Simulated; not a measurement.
**K under a change: uniaxial strain ε_zz = +1.56 %**

The parent structure is K in the bcc (W type) structure (space group Im-3m, No. 229; a = 5.2881 Å; relaxed with 0.1 eV smearing). Axes: x, y, z lie along the cube axes.

Modification: the cell is stretched by 1.56 % along z with no lateral relaxation; the atoms relax in the strained cell.

Computed with Kohn–Sham DFT with the PBE functional, run with PAW and 420 eV plane waves, without spin-orbit coupling. k-mesh 18×18×18 (Γ-centred); smearing 0.1 eV (Fermi–Dirac).

The space group goes from Im-3m (No. 229) to I4/mmm (No. 139) and the energy hardly moves. The pressure (mean of the normal stresses, compression positive) hardly moves (0.0 GPa against -0.1 GPa) and the band gap is still zero. The stress (xx, yy, zz, yz, xz, xy; compression positive) amounts to (-0.1, -0.1, -0.1, 0.0, 0.0, 0.0) GPa.

Final structure:

```
K
1.0
   -2.64404     2.64404     2.68529
    2.64404    -2.64404     2.68529
    2.64404     2.64404    -2.68529
K
1
Direct
  0.00000   0.00000   0.00000
```

No phonon test of stability was made.
